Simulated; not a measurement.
Base system: Cs2AgBiBr6 (space group Fm-3m, No. 225; a = 11.4791 Å). Axes: x, y, z lie along the cube axes.

Structures relaxed with PBE, no spin-orbit coupling.

Base:

Simulated powder pattern, Co Kα, λ = 1.79026 Å (kinematic, ideal powder, no thermal factors, no anomalous dispersion; the 14 strongest lines at most, above 2 %, up to 2θ = 90°):

```tsv
2θ (°)	I/Imax (%)	hkl
17.94	24	(200)
25.48	72	(220)
31.34	33	(222)
36.35	100	(400)
40.82	13	(420)
44.92	34	(422)
52.35	71	(440)
59.10	15	(620)
62.30	13	(622)
65.40	25	(444)
71.40	18	(642)
77.19	12	(800)
82.86	9.2	(660)
88.45	35	(840)
```

One thing is altered: a pure shear with ε_xy = ε_yx = 0.0120; the atoms relax in the strained cell.

After the change:

Simulated powder pattern, Co Kα, λ = 1.79026 Å (kinematic, ideal powder, no thermal factors, no anomalous dispersion; the 14 strongest lines at most, above 2 %, up to 2θ = 90°):

```tsv
2θ (°)	I/Imax (%)	hkl
17.95	24	(002)
25.18	12	(220)
25.49	48	(202)
25.80	12	(2 -2 0)
31.09	17	(222)
31.60	16	(2 -2 2)
36.35	100	(004)
44.55	11	(422)
51.68	12	(440)
52.36	47	(404)
53.04	11	(4 -4 0)
64.82	13	(444)
66.00	12	(4 -4 4)
88.46	23	(408)
```

The indices refer to the base's conventional cell; one index is shown for lines that coincide. The space group is now Immm (No. 71).

No phonon test of stability was made.
